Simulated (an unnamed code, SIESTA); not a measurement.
Code comparison for MgSiSb2 (I-42d, 8 atoms in the cell)

Self-consistent single point.

```
MgSiSb2
1.0
   -3.22220     3.22220     5.97161
    3.22220    -3.22220     5.97161
    3.22220     3.22220    -5.97161
Mg Si Sb
2 2 4
Direct
  0.00000   0.00000   0.00000
  0.75000   0.25000   0.50000
  0.50000   0.50000   0.00000
  0.25000   0.75000   0.50000
  0.87500   0.40492   0.02992
  0.59508   0.62500   0.47008
  0.37500   0.84508   0.97008
  0.15492   0.12500   0.52992
```

Shared settings, as the unnamed code writes them: kpoints.mp_grid.grid = 3 3 3; magnetization.spin_orbit = true; scf.occupations.method = fixed. Potentials and cutoffs stand in the table.

```csv
code,model,pressure (GPa),largest force (eV/Å),gap on the mesh (eV),cutoff
SIESTA,"GGA PBEsol with spin-orbit coupling, numerical atomic orbitals DZP, PseudoDojo PBEsol fully relativistic norm-conserving potentials (rewritten from UPF to PSML)",–,0.208,0.591,grid 350 Ry
unnamed code,"PBEsol with spin-orbit coupling, PAW files made with PBE",-1.70,0.104,0.621,30.9 Ry
```

A dash marks a value that a program does not give, or that is left out as unsure.

Gaps are read on the mesh.

The spread over the programs that give each value: largest force within 0.104 eV/Å; gap on the mesh within 0.030 eV.

SIESTA uses small atom-centred bases, whose incompleteness enters pressures, forces and empty levels differently from a plane-wave cutoff.

The starting cell comes from a database of computed structures (which also holds hypothetical and non-ambient phases and stackings), without a prior relaxation at this level.

Keys are those of the unnamed code.
